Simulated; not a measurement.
Consider interstitial H in beta Si3N4 with all lengths changed by -1 %, charge state +1. All values below come from PBE, PAW (plane waves to 420 eV).

Settings: 84 host sites, the strained lattice (strain from the relaxed PBE one, atoms relaxed), a 2×2×2 k-point mesh shifted by half a step along c, smearing 0.01 eV, spin-restricted, no image-charge correction. Static, classical nuclei. The charge state is imposed; whether it is stable for some Fermi level was not computed. Sites that were not tried may lie lower.

Relaxed starting cell (atoms counted from 1):

```yaml
crystal:
  lattice:
    - [15.17414, 0.00000, 0.00000]
    - [-3.79354, 6.57060, 0.00000]
    - [0.00000, 0.00000, 8.69200]
  atoms:
    - { symbol: Si, position: [0.19536, 0.16429, 0.24855] }
    - { symbol: Si, position: [0.20003, 0.16963, 0.58467] }
    - { symbol: Si, position: [0.20203, 0.17217, 0.91636] }
    - { symbol: Si, position: [0.70256, 0.17304, 0.24975] }
    - { symbol: Si, position: [0.70252, 0.17307, 0.58333] }
    - { symbol: Si, position: [0.70255, 0.17312, 0.91631] }
    - { symbol: Si, position: [0.11431, 0.40378, 0.08224] }
    - { symbol: Si, position: [0.11439, 0.40395, 0.41692] }
    - { symbol: Si, position: [0.11470, 0.40394, 0.75001] }
    - { symbol: Si, position: [0.61734, 0.40764, 0.08293] }
    - { symbol: Si, position: [0.61714, 0.40711, 0.41682] }
    - { symbol: Si, position: [0.61659, 0.40688, 0.75005] }
    - { symbol: Si, position: [0.41663, 0.22480, 0.24853] }
    - { symbol: Si, position: [0.41394, 0.22877, 0.58473] }
    - { symbol: Si, position: [0.41268, 0.23023, 0.91641] }
    - { symbol: Si, position: [0.91200, 0.23223, 0.24977] }
    - { symbol: Si, position: [0.91201, 0.23214, 0.58327] }
    - { symbol: Si, position: [0.91199, 0.23214, 0.91626] }
    - { symbol: Si, position: [0.29497, 0.82329, 0.08207] }
    - { symbol: Si, position: [0.29531, 0.82363, 0.41720] }
    - { symbol: Si, position: [0.29552, 0.82354, 0.75025] }
    - { symbol: Si, position: [0.79671, 0.82711, 0.08311] }
    - { symbol: Si, position: [0.79655, 0.82688, 0.41651] }
    - { symbol: Si, position: [0.79642, 0.82672, 0.74980] }
    - { symbol: Si, position: [0.08495, 0.76327, 0.08295] }
    - { symbol: Si, position: [0.08499, 0.76349, 0.41684] }
    - { symbol: Si, position: [0.08548, 0.76454, 0.75006] }
    - { symbol: Si, position: [0.58724, 0.76811, 0.08221] }
    - { symbol: Si, position: [0.58714, 0.76811, 0.41689] }
    - { symbol: Si, position: [0.58677, 0.76754, 0.75000] }
    - { symbol: Si, position: [0.38640, 0.60536, 0.24841] }
    - { symbol: Si, position: [0.38443, 0.59627, 0.58469] }
    - { symbol: Si, position: [0.38375, 0.59228, 0.91625] }
    - { symbol: Si, position: [0.88241, 0.59333, 0.24987] }
    - { symbol: Si, position: [0.88247, 0.59329, 0.58331] }
    - { symbol: Si, position: [0.88244, 0.59330, 0.91642] }
    - { symbol: N, position: [0.33260, 0.33111, 0.26530] }
    - { symbol: N, position: [0.33263, 0.33124, 0.57622] }
    - { symbol: N, position: [0.33263, 0.33120, 0.92119] }
    - { symbol: N, position: [0.83252, 0.33332, 0.24983] }
    - { symbol: N, position: [0.83251, 0.33321, 0.58312] }
    - { symbol: N, position: [0.83252, 0.33327, 0.91636] }
    - { symbol: N, position: [0.16552, 0.66429, 0.08326] }
    - { symbol: N, position: [0.16577, 0.66465, 0.41634] }
    - { symbol: N, position: [0.16576, 0.66461, 0.74994] }
    - { symbol: N, position: [0.66631, 0.66673, 0.08320] }
    - { symbol: N, position: [0.66607, 0.66637, 0.41636] }
    - { symbol: N, position: [0.66607, 0.66638, 0.74983] }
    - { symbol: N, position: [0.14850, 0.32754, 0.24948] }
    - { symbol: N, position: [0.14910, 0.32777, 0.58316] }
    - { symbol: N, position: [0.14904, 0.32733, 0.91646] }
    - { symbol: N, position: [0.64912, 0.32856, 0.24980] }
    - { symbol: N, position: [0.64928, 0.32881, 0.58346] }
    - { symbol: N, position: [0.64935, 0.32888, 0.91649] }
    - { symbol: N, position: [0.48512, 0.30060, 0.08246] }
    - { symbol: N, position: [0.48488, 0.29835, 0.41682] }
    - { symbol: N, position: [0.48474, 0.30032, 0.75051] }
    - { symbol: N, position: [0.98419, 0.30009, 0.08303] }
    - { symbol: N, position: [0.98428, 0.30017, 0.41648] }
    - { symbol: N, position: [0.98439, 0.30003, 0.74977] }
    - { symbol: N, position: [0.33483, 0.96703, 0.24942] }
    - { symbol: N, position: [0.33474, 0.96813, 0.58349] }
    - { symbol: N, position: [0.33487, 0.96845, 0.91653] }
    - { symbol: N, position: [0.83437, 0.97067, 0.24986] }
    - { symbol: N, position: [0.83423, 0.97057, 0.58313] }
    - { symbol: N, position: [0.83429, 0.97061, 0.91642] }
    - { symbol: N, position: [0.34802, 0.66641, 0.08236] }
    - { symbol: N, position: [0.34918, 0.66844, 0.41670] }
    - { symbol: N, position: [0.34820, 0.66631, 0.75043] }
    - { symbol: N, position: [0.84904, 0.67015, 0.08318] }
    - { symbol: N, position: [0.84900, 0.67009, 0.41656] }
    - { symbol: N, position: [0.84903, 0.67024, 0.74985] }
    - { symbol: N, position: [0.16510, 0.02688, 0.08249] }
    - { symbol: N, position: [0.16425, 0.02719, 0.41679] }
    - { symbol: N, position: [0.16528, 0.02758, 0.75046] }
    - { symbol: N, position: [0.66403, 0.02916, 0.08303] }
    - { symbol: N, position: [0.66388, 0.02911, 0.41649] }
    - { symbol: N, position: [0.66387, 0.02883, 0.74982] }
    - { symbol: N, position: [0.01386, 0.69960, 0.24988] }
    - { symbol: N, position: [0.01384, 0.69923, 0.58346] }
    - { symbol: N, position: [0.01378, 0.69926, 0.91649] }
    - { symbol: N, position: [0.51470, 0.69966, 0.24939] }
    - { symbol: N, position: [0.51419, 0.69857, 0.58316] }
    - { symbol: N, position: [0.51407, 0.69858, 0.91647] }
    - { symbol: H, position: [0.33259, 0.33108, 0.39043] }
```
Cell charge +1.

End state 1 differs by these moves (Å; atoms that move under 0.08 Å are left out):

```
atom  element     Δx     Δy     Δz
----  -------  -----  -----  -----
1          Si   0.08   0.03   0.01
13         Si  -0.07   0.04   0.01
20         Si  -0.08   0.05  -0.01
31         Si   0.06  -0.11  -0.06
32         Si   0.05  -0.05   0.06
37          N   0.00  -0.01  -0.13
68          N  -0.07  -0.12   0.00
85          H  -1.63   1.21   0.23
```

Q: Estimate the forward and backward barriers to end state 1 that PBE, PAW returns for this input.

A: forward 1.76 eV, backward 1.26 eV; at the saddle point atom 85 has neighbours N at 1.36, N at 1.44, N at 2.08; Si at 1.77, Si at 2.12 Å. The saddle point's order was not checked.
